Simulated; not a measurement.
# 4H silicon carbide: the defect Fe on the Si site

All values below come from PBE, PAW (plane waves to 420 eV). The supercell holds 96 host sites (3×2×1 repeats of the orthorhombic cell), with a 2×2×2 shifted k-point sampling for the final energies. Site at the start: the Si(k) site. Finite-size correction: monopole term and site-potential alignment. Dielectric constants: PBE linear response of the host. Host gap at this level: 2.23 eV. A cell of this size leaves errors of a few tenths of an eV. PBE underestimates the host's gap, which shifts levels and can delocalise carriers. Spin–orbit coupling is left out, and no Hubbard U is applied to the open shells. Each state is the lowest found from its start.

Formation energies E_f are given with the Fermi level at the valence-band maximum. Chemical conditions: C-rich (Δμ(Si) = -0.41 eV, Δμ(Fe) = -0.61 eV, bounded by FeSi (P2_13); only phases computed here count, gases as isolated molecules at 0 K); Si-rich (Δμ(Si) = 0.00 eV, Δμ(Fe) = -1.33 eV, bounded by FeSi2 (Cmce); only phases computed here count, gases as isolated molecules at 0 K). Reference phases: Fe: bcc Fe, ferromagnetic, Si: silicon.

| charge | moment (μB) | largest move off a lattice site (Å) | image correction with alignment (eV) | E_f, C-rich (eV) | E_f, Si-rich (eV) | above the lowest spin state (eV) |
|---|---|---|---|---|---|---|
| +1 | 1.0 | 0.03 | 0.22 | 3.24 | 4.37 | 0.00 |
| +1 | 1.0 | 0.03 | 0.22 | 3.24 | 4.37 | 0.00 |
| 0 | not spin-polarised | 0.01 | 0.00 | 3.62 | 4.74 | 0.00 |
| 0† | 4.0 | 0.09 | 0.00 | 4.19 | 5.32 | 0.58 |
| −1 | 5.0 | 0.12 | 0.11 | 5.12 | 6.25 | 0.00 |
| −1† | 5.0 | 0.10 | 0.11 | – | – | 0.18 |
| −2† | 4.0 | 0.14 | 0.57 | – | – | 0.00 |
| −2† | not spin-polarised | 0.10 | 0.58 | – | – | 0.87 |

† Not settled in this cell, and not used for the levels below. At charge 0 with 4.0 μB, a level is filled only in part. No transition level to charge −2 is given, since it comes out within 0.1 eV of a band edge or past it. The levels for the other charges rest on their lowest states, which aren't marked.

Starting moments that weren't kept: charge +1 began with 3 μB and ended with 1.0; charge −1 began with 1 μB and ended with 5.0.

Not the lowest form: the same atoms on another site or from another start ended lower, by 0.13 eV at charge −2. The levels below are those of this configuration alone.

Transition levels above the valence-band maximum: ε(+1/0) = 0.37 eV; ε(0/−1) = 1.51 eV.

Flagged in the runs: a host whose relaxation on this sampling wasn't shown to rest, host ions not shown at rest.
